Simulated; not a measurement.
A self-consistent single point of SbPbBrO₂ (I4mm, 5 atoms in the cell) with the unnamed code.

Level of theory: LDA (PW92) with spin-orbit coupling, PAW files made with PBE (plane waves; the unnamed code).

```
CELL_PARAMETERS angstrom
     -1.96596     1.96596     6.50143
      1.96596    -1.96596     6.50143
      1.96596     1.96596    -6.50143
ATOMIC_POSITIONS crystal
  Sb 0.32895 0.32895 0.00000
  Pb 0.63881 0.63881 0.00000
  Br 0.99801 0.99801 0.00000
  O  0.75502 0.25502 0.50000
  O  0.25502 0.75502 0.50000
```

Reference input (self-consistent single point, DFT, LDA (PW92), plane waves, PAW files made with PBE): kpoints.mp_grid.grid = 7 7 7; hamiltonian.xc = lda; hamiltonian.pseudopotentials = {kind: paw} (the program's default PAW files); scf.occupations.method = fixed. This run's input differs from it in these lines:

Unnamed-code input:
```diff
@@ -19,3 +19,6 @@
     paw: { folder: ./paw }
-    kind: paw
+    kind: paw_fr
+magnetization:
+  noncollinear: true
+  spin_orbit: true
 scf:
```

Log, with long lists cut:

```
SCF iter   1: F=—  HF=-21784.836031 eV  |F-HF|=—  |Δ(HF+E_count)|=         —  Δρ=3.60e-2  dr2=1.47e0  dr2_m=0.00e0 (ungated)  ethr=3.10e-3  |M|=0.00e0 ∫|m|=0.00e0 μB  |m|>n=0.0e0 m-floor=0.0e0 τ_xc=0.0e0  β_m=0.30  ⟨swp⟩=5.0  Hψ=9913  notcnv=0  defer=229
all-band conjugate gradients solve this SCF's bands
preconditioner: auto → Resta (q_TF=auto, 2.412 Å⁻¹)
spin=Noncollinear: Resta preconditioning applied to the charge; magnetization (m_x, m_y, m_z) channels mix plain (no charge-response kernel on spin).
   [... lines left out ...]
SCF iter   8: F=—  HF=-21784.464556 eV  |F-HF|=—  |Δ(HF+E_count)|=   1.11e-4  Δρ=2.03e-5  dr2=4.09e-7  dr2_m=0.00e0 (ungated)  ethr=1.30e-8  |M|=0.00e0 ∫|m|=0.00e0 μB  |m|>n=0.0e0 m-floor=0.0e0 τ_xc=0.0e0  β_m=0.91  ⟨swp⟩=2.1  Hψ=3535  notcnv=0  defer=239
SCF iter   9: F=-21784.464556 eV  HF=-21784.464556 eV  |F-HF|=9.02e-9  |Δ(HF+E_count)|=   8.18e-8  Δρ=4.21e-6  dr2=2.13e-8  dr2_m=0.00e0 (ungated)  ethr=2.08e-10  |M|=0.00e0 ∫|m|=0.00e0 μB  |m|>n=0.0e0 m-floor=0.0e0 τ_xc=0.0e0  ⟨swp⟩=14.7  Hψ=15409  notcnv=0
SCF 1 converged in 9 iterations: F = -21784.464556 eV  dr2 = 2.13e-8
Magnetization: |M| = 0.0000 μB,  M = (+0.0000, +0.0000, +0.0000) μB
Absolute magnetization: 0.0000 μB (∫|m|)
  site 0: m = (+0.0000, +0.0000, +0.0000) μB, |m| = 0.0000 μB  (R = 0.90 Å)
  site 1: m = (+0.0000, +0.0000, +0.0000) μB, |m| = 0.0000 μB  (R = 1.02 Å)
  site 2: m = (+0.0000, +0.0000, +0.0000) μB, |m| = 0.0000 μB  (R = 1.37 Å)
  site 3: m = (+0.0000, +0.0000, +0.0000) μB, |m| = 0.0000 μB  (R = 0.90 Å)
  site 4: m = (+0.0000, +0.0000, +0.0000) μB, |m| = 0.0000 μB  (R = 0.90 Å)
Free energy (F): -21784.464556 eV
Internal energy: -21784.464556 eV  (E = F + TS)
E sigma→0 (E₀):  -21784.464556 eV
Fermi energy:    7.357176 eV
--- Forces (eV/Å), atoms counted from 1 ---
  atom   1  Sb     0.00000000     0.00000000    -0.60085377
   [... lines left out ...]
  atom   5  O      0.00000000    -0.00000000    -0.04642129
--- Stress (GPa, compression-positive) ---
       -6.677540       0.000000      -0.000000
        0.000000      -6.677540       0.000000
       -0.000000       0.000000      -5.213141
  P = ⅓ Tr σ = -6.1894 GPa (-61.894 kbar)
  The stress holds the Pulay correction. Without it, at fixed plane waves, as pw.x and ABINIT print it: P = -6.4313 GPa
```

The run converged in 9 iterations. Against the reference run the pressure moves little (-6.17 to -6.19 GPa), the largest force goes from 0.641 to 0.601 eV/Å and the gap on the mesh goes from 1.414 to 1.333 eV.

The starting cell comes from a database of computed structures (which also holds hypothetical and non-ambient phases and stackings), without a prior relaxation at this level. With a pressure of about -6 GPa the cell is away from its equilibrium volume at this level. The unnamed code's pressure includes its estimate of the finite-basis (Pulay) stress.
